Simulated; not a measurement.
# Element substitutions in Fe2B

The parent structure is Fe2B (space group I4/mcm, No. 140; a = 4.9833 Å, c = 4.1556 Å; ferromagnetic).

Each row replaces one element on all its sites; cell and atoms are relaxed.

Level of theory: PBEsol (plane waves to 420 eV, PAW, no spin-orbit coupling).

```tsv
case	shortest interatomic distance	density	c/a ratio
base	3.926 bohr	7.88 g/cm³	0.834
Fe → Re	4.305 bohr	18.60 g/cm³	0.831
B → In	4.167 bohr	8.15 g/cm³	0.927
B → C	3.915 bohr	8.16 g/cm³	0.941
```

Other magnetic orders, which the real material may have, were not ruled out. Stability against distortions was not tested. As relaxed here, Re2B, InFe2 and Fe2C are hypothetical phases, not in the database extracts checked. Spin-polarised in the final run: base, InFe2 and Fe2C; the other runs are not.

The program is a quantum-chemistry and plane-wave code.
